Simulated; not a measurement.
Ge₃N₄ (P6₃/m, No. 176; structure not from a measured cell), treated with r²SCAN+SOC (PAW).

Run with plane-wave cutoff 560 eV, 6×6×12 k mesh (along the axes of the cell as run), Fermi–Dirac smearing 0.01 eV, PAW data made under PBE.

Cell (relaxed with PBEsol):

```cif
data_Ge6N8
_chemical_formula_sum 'Ge6 N8'
_space_group_name_H-M_alt 'P 1'
_space_group_IT_number 1
_cell_length_a 8.05675
_cell_length_b 8.05675
_cell_length_c 3.08467
_cell_angle_alpha 90.000
_cell_angle_beta 90.000
_cell_angle_gamma 120.000
loop_
_space_group_symop_operation_xyz
  'x, y, z'
loop_
_atom_site_label
_atom_site_type_symbol
_atom_site_fract_x
_atom_site_fract_y
_atom_site_fract_z
_atom_site_occupancy
Ge1 Ge 0.83059 0.23718 0.75000 1
Ge2 Ge 0.16941 0.76282 0.25000 1
Ge3 Ge 0.59341 0.83059 0.25000 1
Ge4 Ge 0.40659 0.16941 0.75000 1
Ge5 Ge 0.76282 0.59341 0.75000 1
Ge6 Ge 0.23718 0.40659 0.25000 1
N1 N 0.66667 0.33333 0.75000 1
N2 N 0.33333 0.66667 0.25000 1
N3 N 0.66962 0.97424 0.75000 1
N4 N 0.33038 0.02576 0.25000 1
N5 N 0.69538 0.66962 0.25000 1
N6 N 0.30462 0.33038 0.75000 1
N7 N 0.02576 0.69538 0.75000 1
N8 N 0.97424 0.30462 0.25000 1
```

**Question.** Estimate the band gap that the calculation returns.

**Answer.** 
* **band gap**: 2.60 eV (direct)

Note: cell and atoms aren't relaxed at this level (largest force component 0.05 eV/Å, pressure -1.2 GPa); this cell isn't known to be the ambient phase, and symmetry holds it in the calculation.

Computing time: very roughly 40 core-minutes.
